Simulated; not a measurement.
Consider the following.

```yaml
crystal:
  lattice:
    - [4.15875, 0.00000, 0.00000]
    - [2.07938, 3.60159, 0.00000]
    - [2.07938, -1.20053, 3.49990]
  atoms:
    - { symbol: Li, position: [0.50260, 0.24870, 0.74611] }
    - { symbol: Li, position: [0.49740, 0.75130, 0.25389] }
    - { symbol: Se, position: [0.00000, 0.00000, 0.00000] }
```

No spin polarisation.

Computed with plane-wave PAW DFT at the PBE level (unnamed code 420 eV), spin-orbit coupling left out. Γ-centred 10×10×10 mesh, Fermi–Dirac width 0.05 eV.

**Question.** Predict the gap character.

**Answer.** Indirect, Γ → F.

**Question.** What band gap does the calculation give?

**Answer.** 2.91 eV.

**Question.** Estimate the space group.

**Answer.** R-3m (No. 166).

**Question.** Predict the mean in-plane stress (compression positive).

**Answer.** +1.8 GPa.

The cells carry an imposed strain or load. No phonon test of stability was made. The cell was made from Li2Se in the anti-fluorite structure (space group Fm-3m, No. 225) by this change: biaxial strain −2.08 %, plane normal [111], relaxed out of plane.
